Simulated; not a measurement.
Start of a relaxation of Zn(O,S) alloy cell Zn2OS (wurtzite start), prepared with a machine-learned potential:

```yaml
crystal:
  lattice:
    - [7.14246, 0.00000, 0.00000]
    - [-3.57123, 6.18555, 0.00000]
    - [0.00000, 0.00000, 11.65021]
  atoms:
    - { symbol: Zn, position: [0.16667, 0.33333, 0.04003] }
    - { symbol: Zn, position: [0.16667, 0.33333, 0.46110] }
    - { symbol: Zn, position: [0.16667, 0.83333, 0.04003] }
    - { symbol: Zn, position: [0.16667, 0.83333, 0.46110] }
    - { symbol: Zn, position: [0.66667, 0.33333, 0.04003] }
    - { symbol: Zn, position: [0.66667, 0.33333, 0.46110] }
    - { symbol: Zn, position: [0.66667, 0.83333, 0.04003] }
    - { symbol: Zn, position: [0.66667, 0.83333, 0.46110] }
    - { symbol: Zn, position: [0.33333, 0.16667, 0.25285] }
    - { symbol: Zn, position: [0.33333, 0.16667, 0.74784] }
    - { symbol: Zn, position: [0.33333, 0.66667, 0.25285] }
    - { symbol: Zn, position: [0.33333, 0.66667, 0.74784] }
    - { symbol: Zn, position: [0.83333, 0.16667, 0.25285] }
    - { symbol: Zn, position: [0.83333, 0.16667, 0.74784] }
    - { symbol: Zn, position: [0.83333, 0.66667, 0.25285] }
    - { symbol: Zn, position: [0.83333, 0.66667, 0.74784] }
    - { symbol: O, position: [0.16667, 0.33333, 0.21156] }
    - { symbol: S, position: [0.16667, 0.33333, 0.66382] }
    - { symbol: O, position: [0.16667, 0.83333, 0.21156] }
    - { symbol: S, position: [0.16667, 0.83333, 0.66382] }
    - { symbol: O, position: [0.66667, 0.33333, 0.21156] }
    - { symbol: S, position: [0.66667, 0.33333, 0.66382] }
    - { symbol: O, position: [0.66667, 0.83333, 0.21156] }
    - { symbol: S, position: [0.66667, 0.83333, 0.66382] }
    - { symbol: O, position: [0.33333, 0.16667, 0.42154] }
    - { symbol: S, position: [0.33333, 0.16667, 0.95326] }
    - { symbol: O, position: [0.33333, 0.66667, 0.42154] }
    - { symbol: S, position: [0.33333, 0.66667, 0.95326] }
    - { symbol: O, position: [0.83333, 0.16667, 0.42154] }
    - { symbol: S, position: [0.83333, 0.16667, 0.95326] }
    - { symbol: O, position: [0.83333, 0.66667, 0.42154] }
    - { symbol: S, position: [0.83333, 0.66667, 0.95326] }
```

Computed with PBE (plane waves to 420 eV, PAW). Spin–orbit coupling is left out. Its k-point mesh 4×4×2, Fermi–Dirac width 0.01 eV.

Held fixed: nothing of the cell; free forces relaxed under 0.03 eV/Å.

Problem. What does it relax into, and how much energy is released?

Solution. The energy falls by 0.113 eV, and the end has space group P3m1, which the start had and the run cannot lower.

```yaml
crystal:
  lattice:
    - [7.17357, 0.00000, 0.00000]
    - [-3.58678, 6.21249, 0.00000]
    - [0.00000, 0.00000, 11.52515]
  atoms:
    - { symbol: Zn, position: [0.16667, 0.33333, 0.03567] }
    - { symbol: Zn, position: [0.16667, 0.33333, 0.46390] }
    - { symbol: Zn, position: [0.16667, 0.83333, 0.03567] }
    - { symbol: Zn, position: [0.16667, 0.83333, 0.46390] }
    - { symbol: Zn, position: [0.66667, 0.33333, 0.03567] }
    - { symbol: Zn, position: [0.66667, 0.33333, 0.46390] }
    - { symbol: Zn, position: [0.66667, 0.83333, 0.03567] }
    - { symbol: Zn, position: [0.66667, 0.83333, 0.46390] }
    - { symbol: Zn, position: [0.33333, 0.16667, 0.25027] }
    - { symbol: Zn, position: [0.33333, 0.16667, 0.75031] }
    - { symbol: Zn, position: [0.33333, 0.66667, 0.25027] }
    - { symbol: Zn, position: [0.33333, 0.66667, 0.75031] }
    - { symbol: Zn, position: [0.83333, 0.16667, 0.25027] }
    - { symbol: Zn, position: [0.83333, 0.16667, 0.75031] }
    - { symbol: Zn, position: [0.83333, 0.66667, 0.25027] }
    - { symbol: Zn, position: [0.83333, 0.66667, 0.75031] }
    - { symbol: O, position: [0.16667, 0.33333, 0.20846] }
    - { symbol: S, position: [0.16667, 0.33333, 0.66870] }
    - { symbol: O, position: [0.16667, 0.83333, 0.20846] }
    - { symbol: S, position: [0.16667, 0.83333, 0.66870] }
    - { symbol: O, position: [0.66667, 0.33333, 0.20846] }
    - { symbol: S, position: [0.66667, 0.33333, 0.66870] }
    - { symbol: O, position: [0.66667, 0.83333, 0.20846] }
    - { symbol: S, position: [0.66667, 0.83333, 0.66870] }
    - { symbol: O, position: [0.33333, 0.16667, 0.42147] }
    - { symbol: S, position: [0.33333, 0.16667, 0.95324] }
    - { symbol: O, position: [0.33333, 0.66667, 0.42147] }
    - { symbol: S, position: [0.33333, 0.66667, 0.95324] }
    - { symbol: O, position: [0.83333, 0.16667, 0.42147] }
    - { symbol: S, position: [0.83333, 0.16667, 0.95324] }
    - { symbol: O, position: [0.83333, 0.66667, 0.42147] }
    - { symbol: S, position: [0.83333, 0.66667, 0.95324] }
```
